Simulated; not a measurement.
# Pressure series in Cs

Base system: Cs in the fcc (Cu type) structure (space group Fm-3m, No. 225; a = 7.577 Å).

Cell and atoms are relaxed at each pressure.

Level of theory: PBEsol (PAW, no spin-orbit coupling).

Notes on the quantities. enthalpy: H = E + PV relative to the base's energy.

| variant | density | enthalpy |
|---|---|---|
| base | 2.03 g/cm³ | – |
| pressure 0.3 GPa | ___ | +0.19 eV/atom |
| pressure 0.7 GPa | 2.57 g/cm³ | +0.42 eV/atom |
| pressure 1.5 GPa | 3.04 g/cm³ | +0.81 eV/atom |
| pressure 3 GPa | 3.91 g/cm³ | +1.41 eV/atom |
| pressure 5 GPa | 5.02 g/cm³ | +2.05 eV/atom |
| pressure 7.5 GPa | 6.32 g/cm³ | +2.65 eV/atom |
| pressure 10 GPa | 7.06 g/cm³ | +3.17 eV/atom |

**Question.** What belongs in the blanks?

**Answer.** 
- pressure 0.3 GPa, density: 2.29 g/cm³

Load acts through the strain it causes; cell and atoms are relaxed under it. Stability against distortions was not tested. Competing high-pressure phases were not computed. The final runs are not spin-polarised. This is not the structure that Cs has at room temperature and ambient pressure.
